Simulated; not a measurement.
Faces of TiB2 in 1x1 cells, as slabs relaxed from ideal cuts; for each face the lowest of the symmetric, stoichiometric cuts and spin starts that were computed. The slabs keep the symmetry of their cuts; real faces may buckle, or reconstruct in larger cells. No spin-orbit coupling, no Hubbard U.

Level of theory: PBE (plane waves to 420 eV, PAW).

| face | cell area (Å²) | outermost plane spacing of the ideal cut (Å) | γ unrelaxed (J/m²) | γ relaxed (J/m²) | work function, top face (eV) |
|---|---|---|---|---|---|
| (10-10) | 9.77 | 0.88 | 4.89 | 4.76 | 5.56 |
| (10-11) | 12.61 | 0.34 | 3.38 | 3.14 | 4.50 |
| (11-20) | 16.93 | 1.52 | 4.11 | 4.06 | 4.67 |
| (11-22) | 23.24 | 1.10 | 3.55 | 3.33 | (withheld) |
| (20-21) | 21.11 | 0.20 | 4.34 | (withheld) | (withheld) |
| (21-30) | 25.86 | 0.33 | 4.48 | 4.35 | 5.02 |
| (21-31) | 27.06 | 0.16 | 4.11 | 3.89 | 4.13 |

Task: Complete the blanks.

Result: 
- (11-22), work function, top face (eV): 4.29
- (20-21), γ relaxed (J/m²): 4.08
- (20-21), work function, top face (eV): 4.93
